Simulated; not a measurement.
WSi2: Si → C

Start from WSi2 (space group I4/mmm, No. 139; a = 3.203 Å, c = 7.816 Å).

It is then changed as follows: C takes the place of Si on all its sites, then cell and atoms are relaxed.

The values are results of PBEsol (PAW; 420 eV plane waves; without spin-orbit coupling), not measurements. k-mesh 22×22×22 (Γ-centred); smearing 0.05 eV (Fermi–Dirac), for the changed cell.

| quantity | base | changed | shift |
|---|---|---|---|
| volume per atom | 13.36 Å³ | 9.00 Å³ | -4.36 Å³ |
| lattice parameter a | 3.203 Å | 3.007 Å | -0.1951 Å |
| c/a ratio | 2.440 | 1.985 | -0.4557 |
| space group | I4/mmm (No. 139) | I4/mmm (No. 139) | – |
| shortest interatomic distance | 2.587 Å | 1.451 Å | -1.136 Å |
| band gap | zero | zero | – |

Cost of the whole job for the changed cell (relaxation, final SCF and bands): about 5 core-minutes (a rough figure).

Whether these cells are dynamically stable was not tested. As relaxed here, WC2 is a hypothetical phase, not in the database extracts checked. All final runs are without spin polarisation. WC2 changed shape or symmetry markedly on relaxing and may have left the parent's structure type.
